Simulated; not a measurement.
Chalcopyrite LiInTe₂, treated with LDA (plane waves, PAW).

Run with plane-wave cutoff 520 eV, 8×8×8 k mesh, Fermi–Dirac smearing 0.01 eV, scalar-relativistic PAW data made under PBE.

Shape and atoms are relaxed at each volume.

Pressure at four volumes; x = ln(V/31.061 Å³). One pressure is withheld.

| V (Å³/atom) | x | P (GPa) |
|---|---|---|
| 29.819 | -0.0408 | 1.287 |
| 31.061 | 0.0000 | -0.001 |
| 31.683 | 0.0198 | -0.546 |
| 32.304 | 0.0392 | ? |

Question: Pass a parabola P(x) through the three rows shown, estimate the bulk modulus and its pressure derivative near zero pressure, and predict the withheld pressure.

Answer: Slopes between the rows: (-0.001 − (1.287))/(0.0000 − (-0.0408)) = -31.57 and (-0.546 − (-0.001))/(0.0198 − (0.0000)) = -27.53 GPa. Their difference over the span 0.0606 is c = 4.04/0.0606 = 66.7 GPa, so P(x) = 1.287 + (-31.57)(x − (-0.0408)) + 66.7 (x − (-0.0408))(x − (0.0000)). At the middle row B = −dP/dx = −[-31.57 + 66.7 × 0.0408] = 28.8 GPa, and B′ = dB/dP = 2c/B = 4.6. At x = 0.0392 the parabola gives -1.029 GPa; the run gives -1.023 GPa. The Birch–Murnaghan fit to the energies at all volumes has B0 = 28.6 GPa and B′ = 4.8.

Note: the bulk modulus comes from volumes at which shape and atoms were relaxed.

Spin–orbit coupling is not included.
